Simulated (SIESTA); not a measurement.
A self-consistent single point of the (111) slab of Ca (cut from a parent of space group no. 225; 3 atoms in the cell) with SIESTA.

Method of the run: GGA PBEsol, numerical atomic orbitals TZP, PseudoDojo PBEsol standard norm-conserving potentials (rewritten from UPF to PSML) (SIESTA).

```
CELL_PARAMETERS angstrom
      3.95749     0.00000     0.00000
      1.97875     3.42729     0.00000
      0.00000     0.00000    20.46258
ATOMIC_POSITIONS crystal
  Ca 0.00000 0.00000 0.34209
  Ca 0.33333 0.33333 0.50000
  Ca 0.66667 0.66667 0.65791
```

Reference input (self-consistent single point, DFT, GGA PBEsol, numerical atomic orbitals TZP, PseudoDojo PBEsol standard norm-conserving potentials (rewritten from UPF to PSML)): XC.functional = GGA; XC.authors = PBEsol; potentials = PseudoDojo PBEsol standard; PAO.BasisSize = TZP; PAO.EnergyShift = 0.01 Ry; MeshCutoff = 300 Ry; kgrid.MonkhorstPack = 9 9 1; OccupationFunction = MP; OccupationMPOrder = 0; ElectronicTemperature = 0.1 eV; MaxSCFIterations = 150; SCF.Mixer.Method = Broyden. This run's input differs from it in these lines:

```diff
@@ -28,4 +28,4 @@
 %block kgrid.MonkhorstPack
-    9   0   0  0.0
-    0   9   0  0.0
+    8   0   0  0.0
+    0   8   0  0.0
     0   0   1  0.0
```

Log, with long lists cut:

```
        iscf     Eharris(eV)        E_KS(eV)     FreeEng(eV)     dDmax    Ef(eV) dHmax(eV)
   scf:    1    -3144.767956    -3149.417136    -3149.423655  0.995831 -2.778616  3.334981
   scf:    2    -3150.074733    -3149.831411    -3149.837697  0.134694 -2.699217  1.831227
   scf:    3    -3149.946494    -3149.905045    -3149.912442  0.067358 -2.674009  1.797916
   scf:    4    -3150.020168    -3149.973955    -3149.980433  0.100159 -2.784033  0.673766
   scf:    5    -3149.981998    -3149.984176    -3149.991695  0.034505 -2.758951  0.072837
   [... 12 lines left out ...]
   scf:   18    -3149.984482    -3149.984482    -3149.991935  0.000016 -2.769358  0.000527
   scf:   19    -3149.984482    -3149.984482    -3149.991935  0.000013 -2.769372  0.000479
   scf:   20    -3149.984482    -3149.984482    -3149.991935  0.000012 -2.769386  0.000446
   scf:   21    -3149.984482    -3149.984482    -3149.991935  0.000010 -2.769399  0.000415
SCF Convergence by DM+H criterion
max |DM_out - DM_in|         :     0.0000099779
max |H_out - H_in|      (eV) :     0.0004149977
SCF cycle converged after 21 iterations

Using DM_out to compute the final energy and forces

siesta: E_KS(eV) =            -3149.9845

siesta: E_KS - E_eggbox =     -3149.9845

siesta: Atomic forces (eV/Ang):
     1   -0.000001   -0.000000   -0.142702
     2    0.000002    0.000001    0.000002
     3   -0.000001   -0.000001    0.142700
   Tot    0.000000   -0.000000   -0.000000
   Max    0.142702
   Res    0.067270    sqrt( Sum f_i^2 / 3N )
   Max    0.142702    constrained

Stress tensor Voigt[x,y,z,yz,xz,xy] (kbar):       -9.66       -9.65       -5.34        0.00       -0.00       -0.01
(Free)E + p*V (eV/cell)    -3148.5685
Target enthalpy (eV/cell)    -3149.9919

   [... lines left out ...]
siesta: FreeEng =     -3149.991935
   [... lines left out ...]

siesta: Cell volume =        277.543636 Ang**3

siesta: Pressure (static):
siesta:                Solid            Molecule  Units
siesta:           0.00005586          0.00004379  Ry/Bohr**3
siesta:           0.00512865          0.00402106  eV/Ang**3
siesta:           8.21700355          6.44244900  kBar

siesta: Electric dipole (a.u.)  =   -0.000000   -0.000000   -0.000022
siesta: Electric dipole (Debye) =   -0.000000   -0.000000   -0.000055
```

The run converged in 21 iterations. Against the reference run the free energy falls by 16.1 meV/atom and the largest force goes from 0.213 to 0.143 eV/Å. These shifts come from the k-point sampling alone, so the force isn't converged with the mesh, and the lower energy doesn't make the 8 × 8 mesh the better one.

The starting cell has typed, rounded lattice constants, without a prior relaxation at this level. The slab is cut from that crystal, and its faces are unrelaxed. Its lattice was rescaled by up to half a per cent. The TZP basis generated here has only s and p orbitals on Ca. It lacks the 3d orbitals that mix into the metal's occupied bands, so energies, forces and stress carry a basis error.
